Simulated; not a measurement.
Effect of biaxial strain +2.82 %, plane normal [001], relaxed out of plane on MgO

Base system: MgO in the rock salt structure (space group Fm-3m, No. 225; a = 4.254 Å). Axes: x, y, z lie along the cube axes.

Now apply this change: tensile biaxial strain of 2.82 % in the plane normal to [001], as in epitaxy on a mismatched substrate; the out-of-plane cell vector and the atoms relax.

Computed with an electronic-structure code, PBE, PAW, cutoff 420 eV, no spin-orbit coupling, earlier PAW set. Settings: 13×13×13 k-points, 0.05 eV Fermi–Dirac smearing.

```json
[
 {"quantity": "volume per atom", "base": "9.63 Å³", "changed": "10.00 Å³", "shift": "+0.37 Å³"},
 {"quantity": "space group", "base": "Fm-3m (No. 225)", "changed": "I4/mmm (No. 139)", "shift": "–"},
 {"quantity": "shortest interatomic distance", "base": "2.127 Å", "changed": "2.090 Å", "shift": "-0.037 Å"},
 {"quantity": "energy relative to the base (free energy F)", "base": "0 meV/atom", "changed": "+13 meV/atom", "shift": "+13 meV/atom"},
 {"quantity": "pressure (mean of the normal stresses, compression positive)", "base": "0.00 GPa", "changed": "-4.65 GPa", "shift": "-4.656 GPa"},
 {"quantity": "band gap", "base": "4.46 eV", "changed": "4.07 eV", "shift": "-0.39 eV"},
 {"quantity": "gap character", "base": "direct at Γ", "changed": "direct at Γ", "shift": "–"},
 {"quantity": "electron mass (principal values)", "base": "0.34 mₑ (at Γ)", "changed": "0.31, 0.31, 0.34 mₑ (at Γ)", "shift": "–"},
 {"quantity": "valence-band top at Γ (three highest levels, from the VBM)", "base": "0.00, 0.00, 0.00 eV", "changed": "0.00, 0.00, -0.12 eV", "shift": "–"},
 {"quantity": "out-of-plane strain", "base": "–", "changed": "-1.75 %", "shift": "–"},
 {"quantity": "ratio −ε⊥/ε∥", "base": "–", "changed": "0.62", "shift": "–"},
 {"quantity": "mean in-plane stress (compression positive)", "base": "–", "changed": "-7.0 GPa", "shift": "–"}
]
```

Final structure (turned so that z lies along the plane normal):

```yaml
crystal:
  lattice:
    - [3.09319, 0.00000, 0.00000]
    - [0.00000, 3.09319, 0.00000]
    - [1.54659, -1.54659, 2.08992]
  atoms:
    - { symbol: O, position: [0.00000, 0.00000, 0.00000] }
    - { symbol: Mg, position: [0.50000, 0.50000, 0.00000] }
```

Cost of the whole job for the changed cell (relaxation, final SCF and bands): about 50 core-seconds (a rough figure).

Effective masses come from finite differences of ±0.01 Å⁻¹. No phonon test of stability was made. Labels are those of the standard path for the cell's own space group.
